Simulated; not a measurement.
# CsPbCl3, response to strain

Take CsPbCl3 in the cubic perovskite structure (space group Pm-3m, No. 221; a = 5.736 Å) as the base.

Strains are applied to the cell and any free atomic positions relax.

Level of theory: PBE/PAW, no spin-orbit coupling.

Notes on the quantities. energy relative to the base: free energy F.

```csv
change,energy relative to the base,width of the top valence band,pressure,band gap
base,0 meV/atom,2.05 eV,0.00 GPa,2.21 eV
isotropic strain −3.00 %,+23 meV/atom,2.72 eV,2.47 GPa,1.83 eV
isotropic strain −2.40 %,+15 meV/atom,2.58 eV,(withheld),(withheld)
isotropic strain −1.80 %,(withheld),2.44 eV,1.35 GPa,1.99 eV
isotropic strain −1.20 %,+3.5 meV/atom,2.30 eV,0.86 GPa,2.07 eV
isotropic strain −0.60 %,+0.9 meV/atom,2.17 eV,0.41 GPa,2.14 eV
```

**Question.** Complete the table.

**Answer.** 
- isotropic strain −2.40 %, pressure: 1.89 GPa
- isotropic strain −2.40 %, band gap: 1.91 eV
- isotropic strain −1.80 %, energy relative to the base: +8.0 meV/atom

Spin-orbit coupling, missing from the scalar runs, can matter with Pb. Stability against distortions was not tested. Many cubic perovskites are stable only at high temperature; tilts and polar distortions were not tested. This is not the structure that CsPbCl3 has at room temperature and ambient pressure.
